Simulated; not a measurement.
Consider a (001) superlattice of 15 double layers of AlN and 1 of GaN (both in the zinc blende type), in-plane lattice that of SiC; the cell holds Al15N16Ga1 (AlN and GaN held in this type, which need not be the stable form).

The numbers are results of PBE (plane waves to 420 eV, PAW), not measurements. Scalar-relativistic, without spin–orbit coupling; PBE gaps are too small against experiment. Its k-point mesh 8×8×1, Fermi–Dirac width 0.01 eV.

### Question
Predict its period and gap.

### Answer
The period comes out as 35.55 Å and the in-plane lattice vector is 3.097 Å. The strain of bulk AlN held on this lattice, in plane and along the normal is -0.53 %, then +0.54 %. The strain of bulk GaN held on this lattice, in plane and along the normal is -3.71 %, then +3.67 % and the PBE gap of the superlattice over the mesh and listed points off it is 3.09 eV.
